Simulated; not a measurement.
Starting structure for a constructed model of the (111) surface of fcc Ir, a pseudomorphic layer of Ni in the other hollow (bottom of the slab: a bare face, its two planes held).

```xyz
7
Lattice="2.7372 0.0000 0.0000 -1.3686 2.3705 0.0000 0.0000 0.0000 29.5000" Properties=species:S:1:pos:R:3 pbc="T T T"
Ir     0.0000     1.5803     8.0252
Ir     1.3686     0.7902    10.2601
Ir     0.0000     0.0000    12.4951
Ir     0.0000     1.5803    14.7300
Ir     1.3686     0.7902    16.9649
Ir     0.0000     0.0000    19.1998
Ni     1.3686     0.7902    21.4748
```

The numbers are results of PBE (plane waves to 420 eV, PAW), not measurements.

Set-up: 7 atoms, 13.4 Å thick at the start with caps and adatoms (thin: gaps and levels are the slab's own); mesh 16x16x1; 0.1 eV smearing; dipole correction on; 2 atoms held, the rest relaxed; held to the start's symmetry, so lower structures may exist; spin-polarised, no spin-orbit, no U. Held atoms (counted from 1): 1, 2.

Problem. Which atoms move most when this structure relaxes, how far, and what energy is gained?

Solution. the energy falls by 0.17 eV. In PBE it lies 0.05 eV a 1x1 cell over the lowest computed structure of the same composition (a pseudomorphic layer of Ni in the host's stacking). Moves over a fifth of the largest (Å, atoms counted from 1):

```tsv
atom	Δx	Δy	Δz
Ni7	0.00	0.00	-0.29
```

Path of the relaxation:

```tsv
step	E − E_final (eV)	largest force component (eV/Å)
1	0.172	1.119
2	0.013	0.251
3	0.005	0.140
4	0.000	0.006
5	0.000	0.006
```
